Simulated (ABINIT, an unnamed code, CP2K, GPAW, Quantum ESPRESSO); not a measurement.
**CdI₂ (P-3m1, 3 atoms in the cell) computed with different codes at matched settings**

Self-consistent single point.

```yaml
crystal:
  lattice:
    - [4.29101, 0.00000, 0.00000]
    - [-2.14550, 3.71612, 0.00000]
    - [0.00000, 0.00000, 7.30358]
  atoms:
    - { symbol: Cd, position: [0.00000, 0.00000, 0.00000] }
    - { symbol: I, position: [0.33333, 0.66667, 0.23579] }
    - { symbol: I, position: [0.66667, 0.33333, 0.76421] }
```

All programs got the same cell, k-point mesh and kind of occupations (in the unnamed code's words: kpoints.mp_grid.grid = 5 5 3; scf.occupations.method = fermi_dirac; scf.occupations.width = 0.0007 Ry); potentials, basis and cutoffs are each program's usual ones.

```csv
code,model,pressure (GPa),largest force (eV/Å),gap on the mesh (eV),k-points,cutoff
unnamed code,"PBEsol, PAW files made with PBE",-1.33,0.215,2.385,12,default
ABINIT,"PBEsol, PAW (JTH v2.0 PBE PAW, files made for PBE)",-1.30,0.206,2.379,12,40 Ry
Quantum ESPRESSO,"PBEsol, GBRV 1.5 ultrasoft (PBESOL) pseudopotentials",-1.30,0.196,2.366,12,40 Ry
GPAW,"PBEsol, GPAW PAW datasets PBEsol (made by gpaw-setup)",-1.37,0.228,2.388,12,550 eV
CP2K,"PBEsol, GPW, DZVP-MOLOPT-SR-GTH basis, GTH-PBE potentials (GTH_POTENTIALS)",-0.48,0.030,2.437,38,grid 500 Ry
```

Gaps are read on the mesh. Another mesh or the band path gives a smaller gap, so these values are not converged in the mesh.

The spread over the programs that give each value: pressure within 0.89 GPa; largest force within 0.198 eV/Å; gap on the mesh within 0.071 eV.

The starting cell comes from a database of computed structures (which also holds hypothetical and non-ambient phases and stackings), without a prior relaxation at this level. On the unnamed code's run: Spin-orbit coupling is off. Another mesh or the band path of this cell gives a smaller gap, so this value is not converged in the mesh.

### Question
Why do the programs differ, and what cannot be compared?

### Answer
Differences of this kind can come from the potentials, where these differ, and from what each basis and cutoff leave unconverged. The valence holds different numbers of electrons (unnamed code 54, ABINIT 26, Quantum ESPRESSO 26, GPAW 26, CP2K 26). The zero of total energies and Fermi levels follows the potentials and each program's conventions, so they are not compared here. CP2K uses small atom-centred bases, whose incompleteness enters pressures, forces and empty levels differently from a plane-wave cutoff. The unnamed code's pressure is given at a fixed set of plane waves, as the other plane-wave codes print theirs. The unnamed code's smearing width was typed in Ry to four decimals, so it matches the others to a few per cent. The programs reduce the same mesh by symmetry to different extents, which changes the work and not the result.

Keys are those of the unnamed code.
